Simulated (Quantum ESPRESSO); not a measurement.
**Relaxation of the atoms of a (001) slab of Li (cut from a parent of space group no. 229; 4 atoms in the cell) at several settings**

```
Li
1.0
    3.43931     0.00000     0.00000
    0.00000     3.43931     0.00000
    0.00000     0.00000    19.15900
Li
4
Direct
  0.00530   0.00859   0.45540
  0.49780   0.49871   0.36550
  0.00269   0.99943   0.63469
  0.49421   0.49328   0.54441
```

Base: revPBE, GBRV 1.5 ultrasoft (PBE) pseudopotentials run with Quantum ESPRESSO 7.5. Its settings: ecutwfc = 40 Ry; ecutrho = 200 Ry; occupations = smearing; smearing = mp; degauss = 0.0099958 Ry; input_dft = revpbe; potentials = {Li: li_pbe_v1.4.uspp.F.UPF}; K_POINTS = automatic 10 10 1 0 0 0; tefield = true; dipfield = true; edir = 3; emaxpos = 0.97; eopreg = 0.05; eamp = 0; conv_thr = 1e-08 Ry; mixing_beta = 0.4.

Each line gives the change from the base single point and the result:

- atoms moved at random; calculation: scf → relax; tprnfor: true → default; emaxpos: 0.97 → 0.972; forc_conv_thr: default → 0.00019 Ry/bohr: largest force (vector length) 0.003 eV/Å; relaxation steps 27; free energy against the base single point -3.3 meV/atom.
- atoms moved at random; calculation: scf → relax; tprnfor: true → default; emaxpos: 0.97 → 0.972; forc_conv_thr: default → 0.0039 Ry/bohr: largest force (vector length) 0.142 eV/Å; relaxation steps 0; free energy against the base single point 0.5 meV/atom.
- atoms moved at random; calculation: scf → relax; tprnfor: true → default; emaxpos: 0.97 → 0.972; forc_conv_thr: default → 0.0012 Ry/bohr: largest force (vector length) 0.035 eV/Å; relaxation steps 11; free energy against the base single point -2.7 meV/atom.

The starting cell comes from a database of computed structures (which also holds hypothetical and non-ambient phases and stackings), without a prior relaxation at this level. The slab is cut from that crystal, and in the base single point its faces are unrelaxed and its atoms displaced at random. The three relaxations all start from one other set of random displacements, so the run with 0 steps differs in energy from the base only because its starting atoms lie elsewhere.
